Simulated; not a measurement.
A computed series for KMgF3: response to strain

The parent structure is KMgF3 in the cubic perovskite structure (space group Pm-3m, No. 221; a = 3.9913 Å). Axes: x, y, z lie along the cube axes.

Strains are applied to the cell and any free atomic positions relax.

Method: PBEsol (PAW; 420 eV plane waves; no SOC).

Notes on the quantities. energy relative to the base: free energy F.

```json
[
 {"uniaxial strain ε_zz (%)": "0", "energy relative to the base (meV/atom)": "0.0"},
 {"uniaxial strain ε_zz (%)": "0.6", "energy relative to the base (meV/atom)": "0.2"},
 {"uniaxial strain ε_zz (%)": "1.8", "energy relative to the base (meV/atom)": "1.7"},
 {"uniaxial strain ε_zz (%)": "2.4", "energy relative to the base (meV/atom)": "?"},
 {"uniaxial strain ε_zz (%)": "3", "energy relative to the base (meV/atom)": "4.4"}
]
```

Fit ΔE = Aε² + Bε³ (ε in %) to the rows shown and predict the withheld row.

Least squares on the printed values gives A = 0.578 and B = -0.030 meV/atom (largest residual 0.0 meV/atom); this predicts 2.9 meV/atom, and the run gives 2.9 meV/atom, in agreement.

Stability against distortions was not tested.
